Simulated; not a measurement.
Step 8 of the relaxation of Si on the Zr site + O vacancy in polar orthorhombic ZrO2, charge 0: positions (Å) and forces (eV/Å). Calculation: PBE, PAW (plane waves to 420 eV). 2×2×2 shifted k-points, no spin polarisation. The relaxation began from the geometry relaxed at the charge before, with small random moves.

```
95
Lattice="10.6476 0.0000 0.0000 0.0000 10.1959 0.0000 0.0000 0.0000 10.2564" Properties=species:S:1:pos:R:3:forces:R:3 pbc="T T T"
Si     0.4321     1.1040     1.5011    0.7716   -0.2028    0.4432
Zr     2.5199     1.3212     3.8745    0.1810    0.1241    0.2300
Zr     2.7420     3.7136     1.2991    0.1244    0.0812   -0.0816
Zr     5.1526     3.7286     3.8676   -0.0367   -0.0096   -0.0176
O      0.7716     0.2467     3.1112   -0.1003    0.1231   -0.3340
O      1.2098     2.7662     0.0288    0.0519    0.1947   -0.2257
O      1.3771     2.5298     2.5252   -0.2105   -0.0972   -0.3689
O      1.9917     0.3757     0.7031   -0.6312    0.2584    0.2291
O      3.3313     4.6963     3.1443    0.0567    0.1264    0.1067
O      3.8260     2.4044     0.0396    0.0774   -0.1773    0.0283
O      4.0932     2.3460     2.5960   -0.0717   -0.0740    0.0233
O      4.5651     4.7703     0.5691   -0.0544   -0.0354   -0.0047
Zr     0.1804     1.3795     6.4298   -0.0784   -0.0844    0.1338
Zr     2.4600     1.3840     9.0551    0.0162    0.1263   -0.2660
Zr     2.8401     3.7161     6.4303   -0.0164    0.0281    0.0463
Zr     5.1499     3.7509     9.0216    0.0144    0.0248   -0.0709
O      0.7384     0.3288     8.2767    0.1323    0.2458    0.0046
O      1.2293     2.7181     5.1222   -0.0139   -0.0186   -0.0930
O      1.4535     2.7239     7.7080    0.0548   -0.1105   -0.0008
O      1.9335     0.3009     5.6833    0.0237    0.0515   -0.0601
O      3.3948     4.7905     8.2378    0.0134   -0.0428   -0.0147
O      3.8902     2.3432     5.1718   -0.0523    0.0007   -0.0302
O      4.1252     2.3810     7.7370   -0.0753   -0.0164    0.0588
O      4.5999     4.7654     5.6933   -0.0207    0.0027   -0.0001
Zr     0.1602     6.4847     1.3632    0.0683    0.0870   -0.0864
Zr     2.4982     6.4086     3.9154    0.0656   -0.0511    0.0273
Zr     2.8357     8.8167     1.3556    0.2055   -0.2403    0.0813
Zr     5.1604     8.8299     3.9293    0.0744    0.0137   -0.0602
O      0.7486     5.3535     3.0717   -0.0809   -0.0709    0.0718
O      1.1712     7.9026     0.0921    0.0863    0.0366    0.0435
O      1.4938     7.8026     2.6723   -0.0517   -0.0154   -0.1497
O      1.9310     5.4530     0.5595   -0.0140    0.0479    0.0475
O      3.4287     9.8474     3.1681   -0.0617   -0.0386   -0.0636
O      3.8389     7.4756     0.0615    0.0180    0.0083    0.0174
O      4.1336     7.4435     2.6427   -0.1262    0.0913   -0.0478
O      4.6207     9.8629     0.5794   -0.0989   -0.0327   -0.0215
Zr     0.1380     6.3548     6.4742    0.0050    0.2713   -0.0374
Zr     2.4980     6.4296     9.0238    0.0262    0.0229    0.0667
Zr     2.8395     8.8507     6.4782   -0.0159   -0.0475   -0.0058
Zr     5.1654     8.8543     9.0208    0.0485   -0.0507    0.0549
O      0.7339     5.4340     8.2668   -0.0446   -0.0943    0.0602
O      1.1716     7.7586     5.2131    0.0517   -0.0419    0.0874
O      1.4537     7.8442     7.7735    0.2159   -0.1853   -0.2280
O      1.9340     5.4019     5.7171    0.0063   -0.0243   -0.0180
O      3.3840     9.8786     8.2972   -0.0630    0.0602    0.0358
O      3.8432     7.4741     5.1970   -0.0202   -0.0204    0.0061
O      4.1267     7.4835     7.7528   -0.0126    0.0084    0.0204
O      4.6119     9.8642     5.7261   -0.0419    0.0364    0.0261
Zr     5.4699     1.3490     1.3215    0.0587    0.0700    0.0727
Zr     7.8506     1.3910     3.8391   -0.1815   -0.1091    0.0061
Zr     8.1220     3.7403     1.3321   -0.0863    0.0470   -0.1124
Zr    10.4459     3.6552     3.7995    0.0345    0.2461    0.2047
O      6.0986     0.2772     3.0856   -0.0429   -0.0112    0.0510
O      6.4430     2.6942     0.0440    0.0623    0.0554    0.0102
O      6.7256     2.7443     2.6013   -0.0865   -0.0208   -0.0617
O      7.3653     0.3534     0.5948   -0.0166    0.1363   -0.1090
O      8.7219     4.8113     3.1230    0.0668   -0.1028   -0.0265
O      9.0173     2.6220    -0.0973    0.0203    0.0957    0.0137
O      9.3293     2.3927     2.6075    0.1509    0.1142   -0.1100
O      9.8500     4.9624     0.4891    0.0203   -0.2080   -0.0754
Zr     5.5031     1.3708     6.4541    0.1489   -0.0802   -0.0613
Zr     7.8405     1.3974     8.9969    0.0460   -0.2478    0.2293
Zr     8.1631     3.7491     6.4385   -0.0242   -0.1116    0.0889
Zr    10.4689     3.7145     9.0503   -0.0727    0.0717    0.1801
O      6.0733     0.3196     8.2493   -0.0422    0.0259    0.0176
O      6.5449     2.7201     5.1557    0.0095    0.0191    0.0220
O      6.7810     2.7453     7.7314   -0.0316    0.0824   -0.0652
O      7.2879     0.3347     5.6868   -0.0742   -0.0360    0.1309
O      8.7132     4.8459     8.1723    0.0487   -0.0285    0.0092
O      9.2264     2.3473     5.1599    0.0332   -0.0088    0.0541
O      9.4475     2.3717     7.7021    0.0864    0.0919    0.0156
O      9.9115     4.7546     5.6467    0.0226   -0.1482   -0.2181
Zr     5.4507     6.4253     1.3233    0.0266    0.0490   -0.0232
Zr     7.8231     6.4266     3.9343   -0.0427   -0.0092   -0.0236
Zr     8.0093     8.8576     1.4770    0.3260    0.3119   -0.3256
Zr    10.5040     8.8060     3.9626   -0.3469   -0.0078   -0.0568
O      6.0226     5.4188     3.1432    0.0244   -0.0154   -0.0148
O      6.4834     7.8377     0.1025   -0.0707   -0.0455   -0.0702
O      6.7711     7.7995     2.6633   -0.2764   -0.2518    0.2869
O      7.2506     5.4712     0.5808    0.0025   -0.1251    0.0679
O      8.7400     9.8646     3.1696    0.1231   -0.0452    0.1148
O      9.1894     7.8482     0.0973    0.0362   -0.2980   -0.1721
O      9.4587     7.4879     2.6470   -0.0602   -0.0662    0.1086
Zr     5.4828     6.4358     6.4882    0.0261   -0.0181   -0.0005
Zr     7.8508     6.4746     9.0742    0.0409    0.0778    0.0046
Zr     8.1330     8.8688     6.4882    0.0070    0.0745    0.0680
Zr    10.5567     8.7962     8.8880   -0.4176    0.1106    0.4418
O      6.0657     5.4538     8.3060   -0.0403   -0.0448   -0.0045
O      6.4987     7.8139     5.2280    0.0237    0.0081   -0.0006
O      6.8086     7.8238     7.7910    0.0071   -0.0058   -0.0095
O      7.2408     5.4085     5.6941   -0.0198    0.0352    0.0235
O      8.7692     9.8832     8.3320   -0.0748    0.0656   -0.1798
O      9.1383     7.4791     5.2110    0.1249    0.0202    0.0276
O      9.4589     7.4593     7.7616    0.0017   -0.0810   -0.0722
O      9.9534     9.8373     5.7751    0.0296    0.0274   -0.1201
```

The cell's energy here lies 0.28 eV above the relaxed end, reached after 15 steps.
